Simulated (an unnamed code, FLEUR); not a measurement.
A FLEUR input for a self-consistent single point of YScO2 (R-3m, 4 atoms in the cell) (DFT, LDA (Perdew-Zunger), all-electron FLAPW (FLEUR), scalar-relativistic valence):

Input of the input generator:

```
YScO2 FLAPW
&input film=f /
1.7932751698 1.0353479020 6.1318130000
-1.7932751698 1.0353479020 6.1318130000
-0.0000000000 -2.0706958040 6.1318130000
1.8897261246
1.0 1.0 1.0

4
39 0.5000000000 0.5000000000 0.5000000000
21 -0.0000000000 -0.0000000000 -0.0000000000
8 0.1099790000 0.1099790000 0.1099790000
8 0.8900210000 0.8900210000 0.8900210000

&comp jspins=1 /
&exco xctyp='pz' /
&kpt div1=9 div2=9 div3=9 /
&end /
```

```xml
<?xml version="1.0" encoding="UTF-8" standalone="no"?>
<fleurInput fleurInputVersion="0.39">
   <comment>
      YScO2 FLAPW                                                                                         
   </comment>
   <calculationSetup>
      <cutoffs Kmax="4.6" Gmax="18.4" GmaxXC="18.4" numbands="0"/>
      <scfLoop itmax="60" minDistance="0.00001" maxIterBroyd="99" imix="Anderson" alpha="0.05" precondParam="0.0" spinf="2.0"/>
      <coreElectrons ctail="T" frcor="F" kcrel="0" coretail_lmax="0"/>
      <xcFunctional name="pz" relativisticCorrections="F"/>
      <magnetism jspins="1"/>
      <soc l_soc="F" theta="0.0" phi="0.0" spav="F"/>
      <expertModes spex="0" secvar="F"/>
      <geometryOptimization l_f="T" forcealpha="1.0" forcemix="BFGS" epsdisp="0.00001" epsforce="0.00001"/>
      <ldaU l_linMix="F" mixParam="0.05" spinf="1.0"/>
   </calculationSetup>
   <cell>
      <bzIntegration valenceElectrons="34.0" mode="hist" fermiSmearingEnergy="0.00367493">
         <kPointListSelection listName="default-1"/>
         <!-- k-points included here -->
         <xi:include xmlns:xi="http://www.w3.org/2001/XInclude" href="kpts.xml"> </xi:include>
      </bzIntegration>
      <!-- symmetry operations included here -->
      <xi:include xmlns:xi="http://www.w3.org/2001/XInclude" href="sym.xml"> </xi:include>
      <bulkLattice scale="1.0">
         <bravaisMatrix>
            <row-1>    3.3887989369675608     1.9565239784592006    11.5874472172619001</row-1>
            <row-2>   -3.3887989369675608     1.9565239784592006    11.5874472172619001</row-2>
            <row-3>    0.0000000000000000    -3.9130479569184011    11.5874472172619001</row-3>
         </bravaisMatrix>
      </bulkLattice>
   </cell>
   <atomSpecies>
      <species name="Yttrium (Y)" element="Y" atomicNumber="39">
         <mtSphere radius="2.68" gridPoints="925" logIncrement="0.014"/>
         <atomicCutoffs lmax="10" lnonsphr="8"/>
         <electronConfig flipSpins="F">
            <coreConfig>(1s1/2) (2s1/2) (2p1/2) (2p3/2) (3s1/2) (3p1/2) (3p3/2) (3d3/2) (3d5/2)</coreConfig>
            <valenceConfig>(4s1/2) (4p1/2) (4p3/2) (5s1/2) (4d3/2) (4d5/2)</valenceConfig>
            <stateOccupation state="(4d3/2)" spinUp="0.2" spinDown="0.2"/>
            <stateOccupation state="(4d5/2)" spinUp="0.3" spinDown="0.3"/>
         </electronConfig>
         <energyParameters s="5" p="5" d="4" f="4"/>
         <lo type="SCLO" l="0" n="4" eDeriv="0"/>
         <lo type="SCLO" l="1" n="4" eDeriv="0"/>
      </species>
      <species name="Scandium (Sc)" element="Sc" atomicNumber="21">
         <mtSphere radius="2.28" gridPoints="787" logIncrement="0.015"/>
         <atomicCutoffs lmax="8" lnonsphr="6"/>
         <electronConfig flipSpins="F">
            <coreConfig>(1s1/2) (2s1/2) (2p1/2) (2p3/2)</coreConfig>
            <valenceConfig>(3s1/2) (3p1/2) (3p3/2) (4s1/2) (3d3/2) (3d5/2)</valenceConfig>
            <stateOccupation state="(3d3/2)" spinUp="0.2" spinDown="0.2"/>
            <stateOccupation state="(3d5/2)" spinUp="0.3" spinDown="0.3"/>
         </electronConfig>
         <energyParameters s="4" p="4" d="3" f="4"/>
         <lo type="SCLO" l="0" n="3" eDeriv="0"/>
         <lo type="SCLO" l="1" n="3" eDeriv="0"/>
      </species>
      <species name="Oxygen (O)" element="O" atomicNumber="8">
         <mtSphere radius="1.29" gridPoints="447" logIncrement="0.023"/>
         <atomicCutoffs lmax="6" lnonsphr="4"/>
         <electronConfig flipSpins="F">
            <coreConfig>(1s1/2)</coreConfig>
            <valenceConfig>(2s1/2) (2p1/2) (2p3/2)</valenceConfig>
            <stateOccupation state="(2p1/2)" spinUp="0.6666666666667" spinDown="0.6666666666667"/>
            <stateOccupation state="(2p3/2)" spinUp="1.3333333333333" spinDown="1.3333333333333"/>
         </electronConfig>
         <energyParameters s="2" p="2" d="3" f="4"/>
      </species>
   </atomSpecies>
   <atomGroups>
      <atomGroup species="Yttrium (Y)">
         <relPos label="                   1">1.000/2.000 1.000/2.000 1.000/2.000</relPos>
         <force calculate="T" relaxXYZ="TTT"/>
      </atomGroup>
      <atomGroup species="Scandium (Sc)">
         <relPos label="                   2">.0000000000 .0000000000 .0000000000</relPos>
         <force calculate="T" relaxXYZ="TTT"/>
      </atomGroup>
      <atomGroup species="Oxygen (O)">
         <relPos label="                   3">.1099790000 .1099790000 .1099790000</relPos>
         <relPos label="                   4">-.1099790000 -.1099790000 -.1099790000</relPos>
         <force calculate="T" relaxXYZ="TTT"/>
      </atomGroup>
   </atomGroups>
   <output dos="F" band="F" slice="F">
      <checks vchk="F" cdinf="F"/>
      <bandDOS minEnergy="-.5*Htr" maxEnergy="0.5*Htr" sigma="0.015" storeEVData="T"/>
      <vacuumDOS vacdos="F" integ="F" star="F" nstars="0" locx1="0.0" locy1="0.0" locx2="0.0" locy2="0.0" nstm="0" tworkf="0.0"/>
      <unfoldingBand unfoldBand="F" supercellX="1" supercellY="1" supercellZ="1"/>
      <plotting iplot="0" polar="F">
         <plot TwoD="T" vec1="  1.0  0.0  0.0" vec2="  0.0  1.0  0.0" vec3="  0.0  0.0  1.0" zero="  0.0  0.0  0.0" file="plot"/>
      </plotting>
      <chargeDensitySlicing numkpt="0" minEigenval="0.0" maxEigenval="0.0" nnne="0" pallst="F"/>
      <specialOutput eonly="F"/>
      <magneticCircularDichroism mcd="F" energyLo="-10.0" energyUp="0.0"/>
   </output>
  <!-- We include the file relax.xml here to enable relaxations (see documentation) -->
  <xi:include xmlns:xi="http://www.w3.org/2001/XInclude" href="relax.xml"> <xi:fallback/> </xi:include>
</fleurInput>
```

Q: Translate this input to the unnamed code.

A: One input that does it (others would too):

Unnamed-code input:
```yaml
crystal:
  lattice:
    - [1.79327500, 1.03534800, 6.13181300]
    - [-1.79327500, 1.03534800, 6.13181300]
    - [0.00000000, -2.07069600, 6.13181300]
  atoms:
    - { symbol: Y, position: [0.50000000, 0.50000000, 0.50000000] }
    - { symbol: Sc, position: [0.00000000, 0.00000000, 0.00000000] }
    - { symbol: O, position: [0.10997900, 0.10997900, 0.10997900] }
    - { symbol: O, position: [0.89002100, 0.89002100, 0.89002100] }
basis:
  ecutwfc: 30.9 Ry
kpoints:
  mp_grid: { grid: [9, 9, 9] }
hamiltonian:
  xc: lda
  pseudopotentials: { paw: { folder: ./paw }, kind: paw }
scf:
  occupations: { method: fermi_dirac, width: 0.0073 Ry }
output:
  forces: true
  eigenvalues: true
  stress: true
```

Basis settings and potentials, where a program has them, do not carry over. This input uses DFT, LDA (PW92), plane waves, PAW files made with PBE. LDA parametrisations can differ slightly between programs. The width in Ry is rounded to four decimals.

The starting cell comes from a database of computed structures (which also holds hypothetical and non-ambient phases and stackings), without a prior relaxation at this level.
